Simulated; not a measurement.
A frame of ab initio MD of amorphous Ti42O96 on silicon (001) on the last leg of its preparation, 722 fs into this leg, kinetic temperature 1292 K, at a set volume with only the silicon's three middle layers (Si19 to Si45) held. The leg lasts 0.7 ps and starts with fresh velocities, so the frame isn't in equilibrium. It is a model cell: composition and starting density were chosen by hand.

```
CELL_PARAMETERS angstrom
     11.60360     0.00000     0.00000
      0.00000    11.60360     0.00000
      0.00000     0.00000    22.73849
ATOMIC_POSITIONS crystal
  Si 0.18050 0.23569 0.99620
  Si 0.17622 0.54179 0.03355
  Si 0.20106 0.84719 0.01381
  Si 0.54766 0.08544 0.97682
  Si 0.54783 0.47979 0.03500
  Si 0.48997 0.81268 0.01361
  Si 0.80701 0.14988 0.01094
  Si 0.82228 0.52592 0.02628
  Si 0.76738 0.85882 0.02210
  Si 0.17881 0.00197 0.07106
  Si 0.16262 0.35912 0.07511
  Si 0.16987 0.71027 0.08481
  Si 0.50143 0.00564 0.06810
  Si 0.49472 0.30920 0.07403
  Si 0.49836 0.66140 0.07488
  Si 0.83677 0.00954 0.07987
  Si 0.84183 0.32694 0.06080
  Si 0.84255 0.70189 0.07717
  Si 0.00000 0.00000 0.13347
  Si 0.00000 0.33334 0.13347
  Si 0.00000 0.66669 0.13347
  Si 0.33334 0.00000 0.13347
  Si 0.33334 0.33334 0.13347
  Si 0.33334 0.66669 0.13347
  Si 0.66669 0.00000 0.13347
  Si 0.66669 0.33334 0.13347
  Si 0.66669 0.66669 0.13347
  Si 0.00000 0.16667 0.19359
  Si 0.00000 0.50002 0.19359
  Si 0.00000 0.83336 0.19359
  Si 0.33334 0.16667 0.19359
  Si 0.33334 0.50002 0.19359
  Si 0.33334 0.83336 0.19359
  Si 0.66669 0.16667 0.19359
  Si 0.66669 0.50002 0.19359
  Si 0.66669 0.83336 0.19359
  Si 0.16667 0.16667 0.25375
  Si 0.16667 0.50002 0.25375
  Si 0.16667 0.83336 0.25375
  Si 0.50002 0.16667 0.25375
  Si 0.50002 0.50002 0.25375
  Si 0.50002 0.83336 0.25375
  Si 0.83336 0.16667 0.25375
  Si 0.83336 0.50002 0.25375
  Si 0.83336 0.83336 0.25375
  Si 0.16027 0.99607 0.31190
  Si 0.16783 0.33850 0.30482
  Si 0.16159 0.67325 0.31691
  Si 0.49367 0.98471 0.33157
  Si 0.50800 0.33047 0.30898
  Si 0.46329 0.66817 0.30543
  Si 0.82114 0.99991 0.30867
  Si 0.83975 0.31897 0.30900
  Si 0.79545 0.68074 0.31765
  Si 0.98355 0.98726 0.37262
  Si 0.00782 0.33563 0.36589
  Si 0.97957 0.67696 0.36909
  Si 0.31215 0.99332 0.37645
  Si 0.38065 0.30948 0.39429
  Si 0.31526 0.70057 0.37936
  Si 0.67541 0.03972 0.37530
  Si 0.67562 0.31079 0.36646
  Si 0.61979 0.70179 0.36885
  Ti 0.20692 0.36829 0.59083
  Ti 0.12353 0.90250 0.76008
  Ti 0.26166 0.54508 0.83156
  Ti 0.63956 0.50317 0.91723
  Ti 0.38888 0.79232 0.75649
  Ti 0.37751 0.30269 0.51322
  Ti 0.80427 0.93097 0.77821
  Ti 0.56784 0.20523 0.69652
  Ti 0.78366 0.46198 0.57741
  Ti 0.03315 0.56689 0.57476
  Ti 0.02257 0.52153 0.90822
  Ti 0.89158 0.51065 0.46899
  Ti 0.90433 0.98624 0.68770
  Ti 0.17442 0.11379 0.87279
  Ti 0.59981 0.88243 0.49273
  Ti 0.98561 0.30260 0.66472
  Ti 0.19251 0.20067 0.44788
  Ti 0.99998 0.84625 0.60500
  Ti 0.94223 0.23125 0.89007
  Ti 0.52026 0.85058 0.87186
  Ti 0.66616 0.32027 0.82617
  Ti 0.36643 0.59623 0.94819
  Ti 0.76743 0.95948 0.88732
  Ti 0.55820 0.92370 0.66261
  Ti 0.23340 0.83779 0.87940
  Ti 0.38626 0.27707 0.90051
  Ti 0.14697 0.33323 0.79678
  Ti 0.82157 0.02121 0.49886
  Ti 0.17912 0.09736 0.64516
  Ti 0.41952 0.05482 0.58699
  Ti 0.63706 0.27022 0.49849
  Ti 0.33092 0.60372 0.51449
  Ti 0.01721 0.79393 0.47439
  Ti 0.84401 0.16981 0.76859
  Ti 0.30602 0.90985 0.50291
  Ti 0.34648 0.06353 0.72977
  Ti 0.87632 0.72218 0.90653
  Ti 0.60816 0.58017 0.48170
  Ti 0.51292 0.45728 0.60416
  Ti 0.66262 0.63296 0.80031
  Ti 0.48139 0.73484 0.60327
  Ti 0.75609 0.67565 0.65331
  O  0.11317 0.45761 0.84820
  O  0.28153 0.04249 0.90670
  O  0.88549 0.60155 0.60871
  O  0.95594 0.38309 0.91149
  O  0.55812 0.71820 0.51576
  O  0.68759 0.21585 0.75670
  O  0.07638 0.16816 0.94469
  O  0.68173 0.51640 0.00770
  O  0.32045 0.52711 0.01628
  O  0.27020 0.24033 0.84313
  O  0.39563 0.57945 0.59664
  O  0.32688 0.13247 0.65397
  O  0.62599 0.81308 0.41378
  O  0.70646 0.99771 0.44258
  O  0.54249 0.73673 0.80445
  O  0.33868 0.83329 0.99357
  O  0.84901 0.85876 0.96316
  O  0.74771 0.68738 0.73228
  O  0.47279 0.16191 0.75790
  O  0.85997 0.83746 0.64746
  O  0.95155 0.46616 0.39835
  O  0.06101 0.25799 0.42150
  O  0.44477 0.15880 0.95316
  O  0.51031 0.49674 0.95467
  O  0.05479 0.98573 0.63200
  O  0.82472 0.27165 0.82778
  O  0.21140 0.51075 0.53061
  O  0.97203 0.63070 0.50263
  O  0.15511 0.79813 0.81841
  O  0.21372 0.12752 0.04111
  O  0.65703 0.16108 0.00678
  O  0.55178 0.08714 0.64363
  O  0.73457 0.91117 0.54025
  O  0.93846 0.88242 0.53379
  O  0.10208 0.21396 0.61787
  O  0.63575 0.92771 0.83098
  O  0.73455 0.99450 0.70039
  O  0.37429 0.90606 0.85165
  O  0.59782 0.58150 0.40156
  O  0.66720 0.47171 0.79848
  O  0.64328 0.38391 0.55306
  O  0.77277 0.16845 0.50904
  O  0.64055 0.82666 0.00846
  O  0.76933 0.58281 0.50237
  O  0.48536 0.29690 0.44564
  O  0.25430 0.01254 0.44172
  O  0.71658 0.64875 0.88162
  O  0.37268 0.46580 0.87423
  O  0.06313 0.37134 0.73422
  O  0.30209 0.19006 0.37741
  O  0.94019 0.04322 0.43632
  O  0.36633 0.36534 0.59517
  O  0.10303 0.52608 0.97638
  O  0.12804 0.83763 0.94971
  O  0.85079 0.82994 0.85433
  O  0.03857 0.21228 0.82829
  O  0.27921 0.90020 0.72651
  O  0.85666 0.11707 0.93779
  O  0.86960 0.37981 0.62607
  O  0.43011 0.71285 0.68904
  O  0.25735 0.99933 0.56518
  O  0.88380 0.58560 0.96592
  O  0.55195 0.34311 0.66610
  O  0.50691 0.49178 0.51625
  O  0.27438 0.67233 0.89133
  O  0.25821 0.45260 0.76221
  O  0.06884 0.43523 0.62506
  O  0.09070 0.71198 0.59053
  O  0.45437 0.97392 0.49750
  O  0.11079 0.99074 0.83563
  O  0.96648 0.88943 0.75199
  O  0.66257 0.55053 0.61242
  O  0.21499 0.24777 0.52903
  O  0.47780 0.93478 0.72772
  O  0.35687 0.76077 0.53640
  O  0.28263 0.30390 0.96029
  O  0.46743 0.89978 0.59315
  O  0.31769 0.62228 0.43749
  O  0.28071 0.36294 0.43986
  O  0.50028 0.75709 0.93686
  O  0.16655 0.79464 0.47831
  O  0.66183 0.18206 0.38254
  O  0.61375 0.99825 0.93173
  O  0.63051 0.77629 0.62962
  O  0.48235 0.19046 0.54565
  O  0.98704 0.83003 0.39281
  O  0.17604 0.06843 0.72966
  O  0.85191 0.04798 0.82541
  O  0.34123 0.84471 0.39027
  O  0.91672 0.41363 0.52854
  O  0.53597 0.28720 0.86045
  O  0.00326 0.66206 0.86963
  O  0.71264 0.36923 0.90603
  O  0.70310 0.38046 0.43220
  O  0.91092 0.16912 0.69183
  O  0.32378 0.67331 0.78867
```

Calculation: PBE, scalar-relativistic without spin-orbit coupling (plane waves to 420 eV, PAW). Sampling: the zone centre alone; Fermi-Dirac width 0.1 eV; no spin polarisation. One k-point is coarse where levels lie close to the Fermi energy, as here: forces can move by some tenths of an eV/Å on a denser mesh.

Problem. Give the forces on the atoms.

Solution. 
```tsv
atom	Fx	Fy	Fz
Si1	-1.24	-1.33	-0.75
Si2	1.77	-0.70	2.08
Si3	-0.29	-0.01	-2.15
Si4	2.01	-0.08	1.13
Si5	-0.62	0.98	-1.11
Si6	-0.12	1.23	-1.60
Si7	-1.61	0.53	-2.11
Si8	0.94	0.31	-0.27
Si9	3.11	-0.35	1.02
Si10	-1.00	0.84	0.85
Si11	-0.10	0.13	1.03
Si12	-1.01	-0.63	-0.17
Si13	-0.60	-1.29	0.80
Si14	0.78	-0.47	0.36
Si15	-0.02	-0.99	1.09
Si16	-1.06	-0.22	-0.37
Si17	-0.02	1.02	1.24
Si18	-1.47	-1.29	0.54
Si19	1.48	-0.15	-0.13
Si20	-0.53	-0.22	-0.41
Si21	0.24	0.80	0.93
Si22	0.80	-0.28	0.13
Si23	-0.54	0.27	0.02
Si24	0.78	-0.09	1.23
Si25	-0.70	0.42	0.04
Si26	0.19	-0.34	-0.85
Si27	0.66	0.55	0.41
Si28	0.03	-0.04	-0.18
Si29	-0.19	0.23	-0.04
Si30	0.09	-0.28	0.25
Si31	-0.03	-0.05	-0.06
Si32	-0.09	-0.06	-0.09
Si33	0.74	0.49	0.08
Si34	-0.08	0.03	0.04
Si35	0.28	-0.02	-0.05
Si36	-0.03	0.01	0.10
Si37	-0.19	-0.18	-0.26
Si38	0.26	1.46	-0.49
Si39	-0.30	-0.26	-0.41
Si40	-0.11	-1.50	0.45
Si41	-0.27	-0.09	-0.30
Si42	-0.60	0.76	0.14
Si43	0.03	-1.47	-1.75
Si44	-0.42	0.47	0.62
Si45	-0.57	-0.14	-0.43
Si46	-0.50	0.95	0.29
Si47	0.10	-0.44	0.54
Si48	-1.47	-0.84	-0.35
Si49	0.83	1.31	-1.40
Si50	-0.61	1.27	0.81
Si51	0.40	0.30	0.63
Si52	0.75	0.17	0.39
Si53	0.24	2.07	0.67
Si54	1.77	-1.06	-0.62
Si55	-0.73	-1.44	0.01
Si56	-0.51	2.05	0.89
Si57	-0.27	1.03	0.40
Si58	0.62	-0.84	-0.91
Si59	0.15	-0.62	-1.51
Si60	0.46	1.83	-1.69
Si61	-1.24	-0.15	-1.07
Si62	0.94	4.32	0.44
Si63	-0.08	1.36	-1.28
Ti64	-0.66	-0.60	-1.46
Ti65	0.35	2.14	2.75
Ti66	1.17	-1.24	-2.79
Ti67	4.52	0.01	-2.09
Ti68	1.41	-1.92	-2.09
Ti69	0.61	-0.25	1.11
Ti70	-0.69	-1.74	-0.70
Ti71	0.26	-0.38	2.06
Ti72	1.07	0.75	0.58
Ti73	-0.36	0.65	0.29
Ti74	-0.14	0.08	0.86
Ti75	0.74	-0.07	-0.82
Ti76	-1.81	0.29	-0.91
Ti77	-0.61	-0.72	1.00
Ti78	0.61	-0.70	-0.18
Ti79	1.26	2.18	-0.08
Ti80	1.98	-0.05	0.67
Ti81	-0.67	-1.52	-0.31
Ti82	-0.80	0.86	1.22
Ti83	0.21	0.92	-1.37
Ti84	0.43	0.81	-0.02
Ti85	1.44	-0.43	-1.47
Ti86	-0.29	1.25	1.02
Ti87	2.49	0.72	0.78
Ti88	-0.88	1.19	2.61
Ti89	0.94	-0.29	-0.97
Ti90	1.08	2.66	-0.92
Ti91	0.18	0.24	-0.31
Ti92	-2.35	-3.08	-0.56
Ti93	0.39	0.75	-0.93
Ti94	0.41	-0.51	-1.25
Ti95	0.74	0.27	2.92
Ti96	0.69	-2.53	-0.56
Ti97	-1.20	-0.97	-0.88
Ti98	-0.76	-1.29	0.57
Ti99	1.92	-0.86	0.92
Ti100	-0.60	-0.76	0.97
Ti101	1.60	1.05	-0.02
Ti102	-0.35	-0.62	-0.02
Ti103	0.76	0.54	-0.02
Ti104	-1.73	-0.93	0.22
Ti105	0.33	1.18	-1.33
O106	1.27	0.29	-0.14
O107	-0.48	-0.22	0.92
O108	-0.71	0.06	0.75
O109	-1.01	-2.00	0.24
O110	0.94	0.56	-0.15
O111	0.34	0.19	-0.72
O112	2.12	1.71	0.47
O113	-0.18	-0.25	-0.43
O114	-0.90	0.83	-0.91
O115	0.04	0.12	-0.42
O116	1.86	0.48	0.20
O117	2.54	0.34	-0.22
O118	-0.33	-0.51	0.33
O119	-0.83	-0.22	0.03
O120	-0.58	-0.15	0.79
O121	0.47	-0.64	0.31
O122	-0.35	-0.33	-1.81
O123	-0.32	-0.68	0.93
O124	-1.94	-0.29	-1.62
O125	1.54	-0.59	-0.40
O126	1.40	-2.03	-1.62
O127	-1.15	-0.05	-0.35
O128	-0.65	1.77	-1.49
O129	-2.99	-0.24	2.53
O130	-0.25	-0.80	0.66
O131	1.37	0.59	1.74
O132	-1.35	-0.68	1.58
O133	1.77	0.55	0.01
O134	-0.62	-1.31	-1.83
O135	-0.18	0.62	-0.99
O136	1.87	0.17	-0.39
O137	0.08	-0.38	-0.87
O138	-2.13	0.63	-1.04
O139	0.82	0.64	-1.02
O140	-0.90	2.52	0.79
O141	2.14	0.14	0.26
O142	0.53	-0.75	0.90
O143	1.56	-2.04	-1.07
O144	-0.12	-1.29	1.66
O145	-1.00	0.65	0.44
O146	1.49	-2.08	0.26
O147	-1.14	0.44	0.69
O148	-1.87	-0.64	-0.01
O149	-2.71	-0.57	0.17
O150	0.06	-0.47	0.30
O151	-1.04	1.91	0.76
O152	0.38	-0.59	-0.50
O153	-1.06	0.66	1.02
O154	-1.81	-2.12	-1.26
O155	0.09	-0.48	1.11
O156	0.44	-0.72	0.14
O157	-0.59	0.21	0.01
O158	-0.52	0.13	-2.12
O159	1.44	0.03	0.26
O160	-0.82	1.27	-2.01
O161	0.43	0.28	-0.61
O162	-0.92	-0.91	0.07
O163	-1.29	0.51	1.56
O164	-1.12	-1.86	2.40
O165	0.52	1.51	-0.78
O166	0.52	0.35	0.51
O167	-0.23	-0.21	-0.91
O168	-0.38	1.10	-0.58
O169	-3.41	0.19	-0.80
O170	-0.19	0.23	1.76
O171	-0.40	-0.65	2.55
O172	1.51	0.98	-0.98
O173	-0.46	0.59	1.01
O174	1.13	-0.66	-0.57
O175	0.50	-0.26	-1.07
O176	-0.27	0.39	-1.12
O177	-0.50	1.35	1.67
O178	0.51	0.39	-0.70
O179	0.13	0.67	0.76
O180	-1.22	-0.14	-0.13
O181	-0.78	-0.16	0.13
O182	0.40	-0.40	1.42
O183	0.63	-0.22	-1.34
O184	0.50	-0.44	0.00
O185	-0.53	-0.35	1.12
O186	-0.31	1.14	0.17
O187	-0.17	-4.09	1.43
O188	-0.23	-0.86	-0.66
O189	0.60	-0.27	0.75
O190	-0.06	0.12	-0.97
O191	-0.19	1.99	-0.68
O192	-0.33	1.44	-0.50
O193	-0.68	0.85	1.45
O194	-0.36	-1.31	0.50
O195	0.29	0.77	-1.33
O196	-2.03	-0.34	0.39
O197	-1.30	-0.32	0.86
O198	-0.52	1.30	0.47
O199	-0.54	-1.44	0.17
O200	0.32	-1.01	0.28
O201	-0.59	-1.02	0.09
```
(forces in eV/Å)
